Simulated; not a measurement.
**VPt2: response to strain**

Consider VPt2 (space group Immm, No. 71; a = 2.710 Å, b = 3.782 Å, c = 8.301 Å; relaxed with 0.1 eV smearing). Axes: x, y, z lie along a, b, c of the conventional cell.

Strains are applied to the cell and any free atomic positions relax; under biaxial strain the out-of-plane vector relaxes too.

Computed with PBEsol/PAW, no spin-orbit coupling.

Candidates:
(a) uniaxial strain ε_yy = +0.94 %
(b) biaxial strain −1.52 %, plane normal [001], relaxed out of plane
(c) isotropic strain −5.74 %

Notes on the quantities. energy relative to the base: free energy F.

### Question
Order them by energy relative to the base, highest first.

### Answer
(c) isotropic strain −5.74 % (+0.459 eV/atom), (b) biaxial strain −1.52 %, plane normal [001], relaxed out of plane (+11 meV/atom), (a) uniaxial strain ε_yy = +0.94 % (+1.5 meV/atom)

Stability against distortions was not tested. Starting moments died away, wholly or in part, for the base; another magnetic solution may exist. All final runs are without spin polarisation.
